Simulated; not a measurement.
## Be on the B site + 1 H (zinc-blende BAs host)

These are PBE, PAW (plane waves to 420 eV) values and carry that method's errors. Set-up: 64-site cell; 2×2×2 shifted k-points; start: the B site; H antibonding at the neighbour; not converged in cell size.

Neighbours after relaxation, in Å: of the Be atom: As 2.12, As 2.12, As 2.12, As 2.44; of the H atom: As 1.54, As 2.25, As 2.25, As 2.25, B 2.35, B 2.35, B 2.35.

The name describes the start; the neighbours show where the atoms ended.

```csv
charge,moment (μB),largest move off a lattice site (Å)
0,not spin-polarised,0.27
```

Not the lowest form: the same atoms on another site or from another start ended lower, by 1.14 eV at charge 0.
